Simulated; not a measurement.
O on the (0001) surface of wurtzite GaN (2x2 Ga adatom at T4; a constructed slab, bottom: 3 H on 4 bottom sites), one in a cell of 36 Å², energies for each. Energies are against ½ O2(g), without zero-point or thermal terms; each row is named by its start (#2: a further place of the same kind, which gives the same result here).

Host crystal: wurtzite GaN, with a band gap (PBE, scalar-relativistic without spin-orbit coupling).

These are PBE (plane waves to 420 eV, PAW) values and carry that method's errors.

Slab: 45 atoms with the adsorbed O, 13.9 Å thick at the start with caps and adatoms under the adsorbate (thin: gaps and levels are the slab's own); k 4x4x1, smearing 0.01 eV, dipole-corrected; 23 atoms held, the rest relaxed; each run with such symmetry as its start has, so that a row can be a saddle held by symmetry and not a minimum; spin-polarised, no spin-orbit, no U, no dispersion correction.

A negative adsorption energy means that the adsorbate is more stable on the surface than in its reference. Heights count from the top host atom, here the Ga adatom, so a negative height need not mean a place under the surface layer. Moments of ungapped slabs depend on the mesh.

```json
[
 {"starting site": "top Ga", "E_ads (eV)": "-0.34", "height (Å)": "1.72", "nearest host atom (Å)": "Ga 1.72", "bonded to": "Ga", "change of the vacuum step (eV)": "3.18", "lateral drift (Å)": "0.0", "moment (μB)": "2.0"},
 {"starting site": "over Ga at depth 1.7 Å", "E_ads (eV)": "-3.02", "height (Å)": "-0.07", "nearest host atom (Å)": "Ga 1.84", "bonded to": "2 Ga", "change of the vacuum step (eV)": "0.50", "lateral drift (Å)": "0.2", "moment (μB)": "0.0"},
 {"starting site": "over Ga at depth 1.7 Å #2", "E_ads (eV)": "-3.02", "height (Å)": "-0.07", "nearest host atom (Å)": "Ga 1.84", "bonded to": "2 Ga", "change of the vacuum step (eV)": "0.50", "lateral drift (Å)": "0.2", "moment (μB)": "0.0"},
 {"starting site": "hollow Ga-Ga-Ga (the adsorbate ended lower than the Ga adatom)", "E_ads (eV)": "-1.42", "height (Å)": "-0.67", "nearest host atom (Å)": "Ga 2.01", "bonded to": "3 Ga", "change of the vacuum step (eV)": "-0.11", "lateral drift (Å)": "0.0", "moment (μB)": "1.9"},
 {"starting site": "hollow Ga-Ga-Ga over Ga at depth 2.1 Å", "E_ads (eV)": "-0.68", "height (Å)": "0.02", "nearest host atom (Å)": "Ga 1.77", "bonded to": "Ga", "change of the vacuum step (eV)": "0.96", "lateral drift (Å)": "0.0", "moment (μB)": "2.0"}
]
```
